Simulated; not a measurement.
**Li2O2: pressure series**

Start from Li2O2 (space group P6_3/mmc, No. 194; a = 3.161 Å, c = 7.690 Å; with O–O pairs, as in a peroxide).

Cell and atoms are relaxed at each pressure.

Computed with PBE, no spin-orbit coupling.

```
pressure (GPa)  volume per atom (Å³/atom)
--------------  -------------------------
-1                                  8.436
0                                   8.317
0.7                                 8.239
1.5                                 8.153
3                                       ?
5                                   7.824
7.5                                 7.626
10                                  7.449
```

Fit the third-order Birch–Murnaghan form P(V) = (3B₀/2)[(V₀/V)^(7/3) − (V₀/V)^(5/3)]·[1 + (3/4)(B₀′ − 4)((V₀/V)^(2/3) − 1)] (squares taken in P) to the rows shown and predict the withheld row.

Least squares on the printed values gives V₀ = 8.317 Å³/atom, B₀ = 72.2 GPa, B₀′ = 4.1; this predicts 8.004 Å³/atom, and the run gives 8.004 Å³/atom, in agreement.

Load acts through the strain it causes; cell and atoms are relaxed under it. No phonon test of stability was made. No other phases were tried under pressure.
